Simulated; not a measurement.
## CoAgO2, pressure series

Base system: CoAgO$_{2}$ (space group P6_3/mmc, No. 194; a = 2.8426 Å, c = 12.2450 Å; non-magnetic; a cell from a computed database, its experimental status unchecked).

Cell and atoms are relaxed at each pressure.

The values are results of PBEsol (PAW, spin-orbit coupling left out), not measurements.

```
P (GPa)  V (Å³/atom)
-------  -----------
-2.00         10.830
0.28          10.694
0.70          10.671
1.50          10.626
3.00          10.545
5.00          10.443
7.50          10.322
```

**Question.** Fit a third-order Birch–Murnaghan equation of state.

**Answer.** Least squares on P(V) = (3B₀/2)[(V₀/V)^(7/3) − (V₀/V)^(5/3)]·[1 + (3/4)(B₀′ − 4)((V₀/V)^(2/3) − 1)] gives V₀ = 10.71 Å³/atom, B₀ = 186 GPa and B₀′ = 4.8.

Load acts through the strain it causes; cell and atoms are relaxed under it. No phonon test of stability was made. No other phases were tried under pressure. Starting moments died away, wholly or in part, for the base; another magnetic solution may exist. No Hubbard U is applied. All final runs are without spin polarisation.
